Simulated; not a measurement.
A structure of monoclinic HfO2 (0 0 1) on alpha cristobalite (0 0 1), 2 In on Hf sites and one O taken out at each interface (film strained to the substrate, faces as cut) off equilibrium:

```
CELL_PARAMETERS angstrom
      5.08305     0.00000    -0.04882
      0.00000     5.08305     0.00519
      0.95336     0.03365    33.13122
ATOMIC_POSITIONS crystal
  Si 0.14196 0.23639 0.16345
  Si 0.80387 0.83323 0.06103
  Si 0.64550 0.32777 0.11069
  Si 0.22344 0.73786 0.21612
  O  0.21835 0.43666 0.19896
  O  0.34247 0.28041 0.12445
  O  0.67541 0.62384 0.09127
  O  0.84440 0.29596 0.14780
  O  0.98622 0.79655 0.02341
  O  0.15586 0.93218 0.17785
  O  0.51621 0.80935 0.23080
  O  0.72009 0.12235 0.07456
  Si 0.12482 0.23973 0.37787
  Si 0.71285 0.82946 0.26945
  Si 0.63261 0.32843 0.32371
  Si 0.22009 0.75108 0.42891
  O  0.20417 0.44285 0.41392
  O  0.34408 0.25272 0.34121
  O  0.62316 0.62051 0.30350
  O  0.84586 0.32813 0.35895
  O  0.00850 0.76662 0.25211
  O  0.09463 0.93785 0.39339
  O  0.52045 0.86525 0.43747
  O  0.71065 0.12536 0.28708
  In 0.41985 0.58669 0.55986
  In 0.39794 0.04916 0.49096
  Hf 0.91807 0.11802 0.57537
  Hf 0.96605 0.63369 0.64214
  O  0.12115 0.79603 0.58594
  O  0.72709 0.95351 0.62732
  O  0.08643 0.79470 0.47403
  O  0.68645 0.42265 0.59915
  O  0.17377 0.31836 0.61650
  O  0.18449 0.29028 0.53239
  O  0.63861 0.93288 0.53956
  Hf 0.38378 0.70722 0.72366
  Hf 0.46180 0.19109 0.65586
  Hf 0.88363 0.26761 0.73802
  Hf 0.95818 0.78381 0.80501
  O  0.11198 0.94546 0.74872
  O  0.73330 0.11810 0.79341
  O  0.61150 0.03881 0.71079
  O  0.23049 0.86910 0.66784
  O  0.67149 0.58153 0.76409
  O  0.18139 0.48448 0.77517
  O  0.16679 0.40720 0.69534
  O  0.67419 0.50250 0.68204
  Hf 0.38138 0.86552 0.88291
  Hf 0.45083 0.35035 0.81963
  In 0.86223 0.46865 0.90299
  In 0.83234 0.94752 0.96536
  O  0.88580 0.34298 0.96464
  O  0.57707 0.21061 0.87756
  O  0.21994 0.02897 0.82955
  O  0.56133 0.73272 0.93348
  O  0.05582 0.87171 0.91506
  O  0.15248 0.54984 0.85490
  O  0.65678 0.66957 0.84463
```

Level of theory: PBE (plane waves to 420 eV, PAW). Spin–orbit coupling is left out; the runs are not spin-polarised. Its k-point mesh 5×5×1, Fermi–Dirac width 0.05 eV.

Problem. What forces act on the atoms (eV/Å, in the order given), and what is the pressure?

Solution. 
```tsv
atom	Fx	Fy	Fz
Si1	0.132	0.039	0.176
Si2	0.386	0.136	-0.707
Si3	-0.068	-0.154	0.172
Si4	0.020	0.168	0.306
O5	-0.027	-0.081	-0.064
O6	0.055	0.071	-0.048
O7	-0.062	-0.136	0.165
O8	-0.080	0.040	-0.116
O9	-0.355	-0.153	0.714
O10	-0.039	0.107	-0.138
O11	-0.116	-0.019	-0.189
O12	-0.045	0.113	0.077
Si13	0.101	-0.205	0.553
Si14	-0.133	0.047	0.433
Si15	-0.050	-0.167	0.562
Si16	0.286	0.645	1.066
O17	-0.024	-0.288	-0.210
O18	0.161	0.078	-0.335
O19	-0.008	0.189	-0.192
O20	-0.173	0.087	-0.246
O21	0.157	-0.015	-0.158
O22	-0.158	0.255	-0.451
O23	0.134	0.102	-0.303
O24	0.045	-0.141	-0.281
In25	-0.103	0.044	0.452
In26	-0.213	-0.367	-0.117
Hf27	-0.023	0.031	0.054
Hf28	0.061	-0.166	0.420
O29	0.177	-0.157	-0.152
O30	0.212	-0.156	-0.184
O31	-0.155	-0.083	-0.047
O32	-0.137	0.112	-0.184
O33	-0.034	0.037	-0.125
O34	0.411	0.142	-0.364
O35	-0.227	-0.129	-0.265
Hf36	0.031	-0.076	0.130
Hf37	-0.118	0.047	0.093
Hf38	-0.010	0.053	-0.319
Hf39	-0.152	-0.054	-0.304
O40	-0.065	0.178	0.118
O41	-0.022	-0.183	0.172
O42	0.009	-0.154	-0.009
O43	0.024	0.152	-0.083
O44	0.004	0.055	0.216
O45	0.034	-0.146	0.026
O46	-0.042	-0.113	-0.156
O47	0.019	0.021	-0.003
Hf48	0.373	-0.007	-0.229
Hf49	0.115	0.172	-0.691
In50	-0.012	-0.057	0.329
In51	-0.002	0.467	-0.879
O52	0.039	-0.285	-0.069
O53	0.010	-0.017	0.284
O54	0.076	0.116	0.214
O55	0.033	-0.030	0.244
O56	-0.359	-0.046	0.340
O57	-0.122	-0.087	0.157
O58	0.031	-0.027	0.146
```

Pressure: 2.46 GPa.
